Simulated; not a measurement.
## Competing hops of Nb vacancy in NbP (I4_1md), neutral cell

Defect migration in NbP (I4_1md): Nb vacancy, neutral cell. All values below come from PBE, PAW (plane waves to 420 eV).

Cell of 48 host sites held at the relaxed PBE lattice; a 2×2×2 k-point mesh shifted by half a step; Fermi-Dirac width 0.10 eV, spin-restricted; finite-size errors left in. All Nb sites are equivalent in the crystal, so the energy difference between the two ends of the Nb hop, and between its forward and backward barriers, is an artefact of the 3×2×1 supercell, whose sides along a and b differ. Energies are static. Forms of the defect that were not tried may lie lower.

Barriers: single points on a 3×4×3 k-point mesh shifted by half a step at the bands' geometries (they differ from the bands' own by up to 0.10 eV, and are uncertain by about as much).

| Route | Start site over the lowest site run (eV) | Hop (Å) | Forward barrier (eV) | Backward barrier (eV) | Neighbours at the start | Neighbours at the saddle | Saddle order | Forward, on the band's own sampling (eV) |
|---|---|---|---|---|---|---|---|---|
| a nearby Nb atom hops onto the vacant site | 0.07 | 3.33 | 3.05 | 3.12 | 2 Nb at 3.26; 4 P at 2.54, 2 P at 2.56 Å | Nb at 2.72; P at 2.36, P at 2.40, P at 2.61, P at 2.67, P at 2.82, P at 2.91 Å | not checked | 3.12 |

Paths come from CI-NEB runs.   A further band (P moves across to the other sublattice, leaving an antisite beside a new vacancy, 2.29 Å) gave 2.85 eV forward on its own sampling, 2.95 eV above the lowest site run, but only 0.02 eV backward, so the antisite–vacancy pair sits in a very shallow minimum and falls back almost without a barrier.
